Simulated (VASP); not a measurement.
**Ag2O: stress against strain**

Ag2O (cuprite, Pn-3m, 17.366 Å³/atom and stress up to 0.19 GPa in the relaxed cell, cube axes along x, y and z) under an equal strain ε along x and y, with z held. PBEsol in VASP (plane waves, PAW), 600 eV, 8×8×8 Γ-centred mesh, Methfessel-Paxton smearing 0.10 eV; ions are relaxed, or left where forces stay under 0.02 eV/Å, within the symmetry of each cell. Stress is positive for a compressed cell.

Here s stands for strain and y for stress xx.

| strain (%) | stress xx (GPa) |
|---|---|
| -3.00 | ? |
| -1.50 | 2.65 |
| -1.00 | 1.65 |
| -0.50 | 0.70 |
| 0.00 | -0.19 |
| 0.50 | -1.05 |
| 1.00 | -1.86 |
| 1.50 | -2.63 |

The 7 complete rows are fitted with a straight line, y against s. Means: s 0, y -0.104. About the means, the sum of products is -12.305 and the sum of squares of s is 7.0000; the slope is their ratio. Least squares gives y = -0.104 - 1.7579·s. Residuals (row less fit): 0.117, -0.004, -0.075, -0.086, -0.067, 0.002, 0.111; standard error 0.093 (degrees of freedom: 5). The slope gives the elastic constants C11 + C12 = 176 ± 4 GPa (± standard error of the fit, which holds the terms cut off).

Question: Estimate the missing y (s = -3.00); what did the run itself give?

Answer: y = -0.104 - 1.7579 × (-3.0) = 5.170 GPa. The calculation gives 5.95 GPa, 0.780 GPa above the prediction (9.1 % of the range of y in the table). The row lies outside the fitted rows, so this is an extrapolation. From the scatter of the fitted rows alone, a prediction at this place has a standard error of 0.145 GPa, so the miss is 5.4 times that.

A polynomial of degree 2 through the 12 other runs of the series gives 5.90 there, so most of the miss is curvature that the fit leaves out. This level leaves no gap over 0.05 eV at strain -1.50, -1.00, -0.50, 0.00, 0.50, 1.00, 1.50 %. The primitive cell can neither tilt nor turn polar against its symmetry, as such crystals can under strain. Rows are the converged runs of the series near zero and its far end, less any whose ions stayed unrelaxed beside relaxed ones; series whose fitted rows scatter by over a few per cent of the range, as at a crossing or softening among them, aren't shown in this form. Most that stay on the fit to the last digits aren't either.
